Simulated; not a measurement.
Stackings of GaN-ML on GaN-ML

Shifts are of the upper layer in fractions of its own cell; each row is held in its registry by symmetry or ends near it. The vacuum step is the top level less the bottom one. Sheets (GaN-ML a predicted or substrate-bound sheet, here free). The in-plane lattice constant is held at 3.207 Å in every row.

Levels used, each named beside its values: PBE+D3(BJ) (plane waves to 420 eV, PAW); PBE (plane waves to 420 eV, PAW). Geometries and values that name no level are of the first. Spin–orbit coupling is left out; PBE gaps are too small against experiment. A dipole correction is on.

```tsv
registry and contact	space group	spacing (Å)	energy over the lowest (meV/Å²)	vacuum step (eV)	PBE gap (eV)
antiparallel, no shift; facing Ga atop N and N atop Ga	P-3m1	2.43	0.0	0.00	2.34
antiparallel, shifted by (1/3,2/3); facing N atop N	P-3m1	3.82	37.1	0.00	1.65
antiparallel, shifted by (2/3,1/3); facing Ga atop Ga	P-3m1	3.55	33.9	0.00	1.84
parallel, no shift; facing Ga atop Ga and N atop N	P-6m2	3.91	38.4	0.00	1.67
parallel, shifted by (1/3,2/3); facing Ga atop N	P3m1	3.04	23.5	+0.63	1.71
```
